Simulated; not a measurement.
Start from SnO2 in the rutile structure (space group P4_2/mnm, No. 136; a = 4.8275 Å, c = 3.2382 Å). Axes: x, y, z lie along a, b, c of the conventional cell.

Perturbation: uniaxial stress, 0.5 GPa tension along x, with the cell and atoms free to relax against it.

Levels (PAW): PBE (420 eV, no SOC); r2SCAN (500 eV, scalar-relativistic without spin-orbit coupling); HSE06 (420 eV, no spin-orbit coupling); PBE+SOC (420 eV, spin-orbit coupling included).

One geometry, relaxed with PBE, under each level:

The valence-band top lists the three highest levels at Γ (Kramers pairs under SOC), from the VBM.

```tsv
level	band gap	lowest conduction level above the VBM at special points	valence-band top at Γ	electron mass	pressure
PBE	0.67 eV	Γ 0.67 eV; X 3.88 eV; Y 3.88 eV; S 4.27 eV	0.00, -0.72, -0.75 eV	0.16 mₑ along z, 0.17 mₑ across (at Γ)	-0.17 GPa
r2SCAN	1.32 eV	Γ 1.32 eV; X 4.54 eV; Y 4.54 eV; S 4.96 eV	–	–	-7.78 GPa
HSE06	2.37 eV	Γ 2.37 eV; X 5.72 eV; Y 5.73 eV	–	–	–
PBE+SOC	0.68 eV	Γ 0.68 eV; X 3.88 eV; Y 3.88 eV; S 4.28 eV	0.00, -0.72, -0.75 eV	0.16 mₑ along z, 0.17 mₑ across (at Γ)	-0.21 GPa
```

Single points use the geometry relaxed with PBE. Their cutoffs differ, which shifts pressures a little. The spin-orbit shifts are approximate. Load acts through the strain it causes; cell and atoms are relaxed under it. Effective masses come from finite differences of ±0.01 Å⁻¹. Beyond what the load breaks, stability against distortions was not tested. k-point labels follow each cell's own Brillouin zone.
